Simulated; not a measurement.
Starting structure for the (100) surface of HfSiO4 in its 1x1 cell (cut with top plane 2 O, bottom plane 2 O).

```yaml
crystal:
  lattice:
    - [6.01430, 0.00000, 0.00000]
    - [0.00000, 6.64535, 0.00000]
    - [0.00000, 0.00000, 28.50000]
  atoms:
    - { symbol: O, position: [0.06893, 0.00000, 0.34047] }
    - { symbol: O, position: [0.18107, 0.50000, 0.34047] }
    - { symbol: Hf, position: [0.50000, 0.50000, 0.38341] }
    - { symbol: Hf, position: [0.75000, 0.00000, 0.38341] }
    - { symbol: O, position: [0.81893, 0.68420, 0.38341] }
    - { symbol: O, position: [0.81893, 0.31580, 0.38341] }
    - { symbol: O, position: [0.43107, 0.81580, 0.38341] }
    - { symbol: O, position: [0.43107, 0.18420, 0.38341] }
    - { symbol: Si, position: [0.00000, 0.50000, 0.38341] }
    - { symbol: Si, position: [0.25000, 0.00000, 0.38341] }
    - { symbol: O, position: [0.06893, 0.00000, 0.42636] }
    - { symbol: O, position: [0.18107, 0.50000, 0.42636] }
    - { symbol: O, position: [0.56893, 0.50000, 0.45705] }
    - { symbol: O, position: [0.68107, 0.00000, 0.45705] }
    - { symbol: Hf, position: [0.00000, 0.00000, 0.50000] }
    - { symbol: Hf, position: [0.25000, 0.50000, 0.50000] }
    - { symbol: O, position: [0.31893, 0.18420, 0.50000] }
    - { symbol: O, position: [0.31893, 0.81580, 0.50000] }
    - { symbol: O, position: [0.93107, 0.31580, 0.50000] }
    - { symbol: O, position: [0.93107, 0.68420, 0.50000] }
    - { symbol: Si, position: [0.50000, 0.00000, 0.50000] }
    - { symbol: Si, position: [0.75000, 0.50000, 0.50000] }
    - { symbol: O, position: [0.56893, 0.50000, 0.54295] }
    - { symbol: O, position: [0.68107, 0.00000, 0.54295] }
    - { symbol: O, position: [0.06893, 0.00000, 0.57364] }
    - { symbol: O, position: [0.18107, 0.50000, 0.57364] }
    - { symbol: Hf, position: [0.50000, 0.50000, 0.61659] }
    - { symbol: Hf, position: [0.75000, 0.00000, 0.61659] }
    - { symbol: O, position: [0.81893, 0.68420, 0.61659] }
    - { symbol: O, position: [0.81893, 0.31580, 0.61659] }
    - { symbol: O, position: [0.43107, 0.81580, 0.61659] }
    - { symbol: O, position: [0.43107, 0.18420, 0.61659] }
    - { symbol: Si, position: [0.00000, 0.50000, 0.61659] }
    - { symbol: Si, position: [0.25000, 0.00000, 0.61659] }
    - { symbol: O, position: [0.06893, 0.00000, 0.65953] }
    - { symbol: O, position: [0.18107, 0.50000, 0.65953] }
```

The numbers are results of PBE (plane waves to 420 eV, PAW), not measurements.

Slab: 36 atoms, Hf6O24Si6, 9.1 Å thick at the start (thin: gaps and levels are the slab's own); k 3x3x1, smearing 0.025 eV, dipole-corrected; all atoms relaxed; held to the start's symmetry, so lower structures may exist; no spin, no spin-orbit, no U.

**Question.** Which atoms move most when this structure relaxes, how far, and what energy is gained?

**Answer.** the energy falls by 2.04 eV. Moves over a fifth of the largest (Å, atoms counted from 1):

```csv
atom,Δx,Δy,Δz
O1,-0.17,0.00,0.05
O2,0.17,0.00,0.05
O35,-0.17,0.00,-0.05
O36,0.17,0.00,-0.05
O5,-0.04,-0.03,-0.13
O6,-0.04,0.03,-0.13
O7,0.04,0.03,-0.13
O8,0.04,-0.03,-0.13
O29,-0.04,-0.03,0.13
O30,-0.04,0.03,0.13
O31,0.04,0.03,0.13
O32,0.04,-0.03,0.13
Si9,0.03,0.00,-0.12
Si10,-0.03,0.00,-0.12
Si33,0.03,0.00,0.12
Si34,-0.03,0.00,0.12
Hf3,-0.07,0.00,0.06
Hf4,0.07,0.00,0.06
Hf27,-0.07,0.00,-0.06
Hf28,0.07,0.00,-0.06
O11,0.07,0.00,0.02
O12,-0.07,0.00,0.02
O25,0.07,0.00,-0.02
O26,-0.07,0.00,-0.02
Hf15,0.04,0.00,0.00
Hf16,-0.04,0.00,0.00
```

Path of the relaxation:

```json
[
 {"step": "1", "E − E_final (eV)": "2.035", "largest force component (eV/Å)": "2.162"},
 {"step": "2", "E − E_final (eV)": "0.299", "largest force component (eV/Å)": "1.364"},
 {"step": "3", "E − E_final (eV)": "0.043", "largest force component (eV/Å)": "0.575"},
 {"step": "4", "E − E_final (eV)": "0.009", "largest force component (eV/Å)": "0.204"},
 {"step": "5", "E − E_final (eV)": "0.003", "largest force component (eV/Å)": "0.123"},
 {"step": "6", "E − E_final (eV)": "0.000", "largest force component (eV/Å)": "0.024"},
 {"step": "7", "E − E_final (eV)": "0.000", "largest force component (eV/Å)": "0.009"}
]
```
